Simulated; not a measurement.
Adsorption energy and surface dipole of Br on the 1x1 (0001) surface of corundum (cut with top plane Al), one in a 1x1 cell, started at the site 'top Al', worked from the runs' numbers; total energies count from the potentials' own zero.

Host crystal: corundum, with a band gap (PBE, scalar-relativistic without spin-orbit coupling).

Level of theory: PBE (plane waves to 420 eV, PAW).

Slab: 21 atoms, 6.7 Å thick at the start under the adsorbate (thin: gaps and levels are the slab's own); k 6x6x1, smearing 0.01 eV, dipole-corrected; 9 atoms held, the rest relaxed; start symmetry kept, larger cells not searched; spin-polarised, ending with about 1.0 μB a cell; orders that need a larger cell were not tried, no spin-orbit, no U, no dispersion correction. The slab shows no gap over 0.04 eV on its mesh. At the end it is bonded to Al. In PBE it is, or lies within 0.03 eV of, the lowest of the starts that converged.

```tsv
quantity	value
slab with the adsorbate	-13918.462 eV
clean slab, same cell and mesh	-11135.399 eV
reference, ½ Br2(g)	-2783.051 eV
area of the cell	20.03 Å²
change of the step from the bottom to the top vacuum level	1.160 eV
```

Question: What is the adsorption energy against this reference?

Answer: E(slab + adsorbate) − E(slab) − E(reference) = -0.01 eV, so in this state the adsorbate is about as stable as in the reference (the sign of so small a value is not settled), at a coverage of 4.99 a nm².

Question: What dipole does adsorption add to the slab along the outward normal (Helmholtz relation, ε₀ = 0.005526 e/(V·Å))?

Answer: p = −ε₀·A·ΔV = -0.128 e·Å = -0.62 D; its negative end points to the vacuum, which raises the vacuum level.
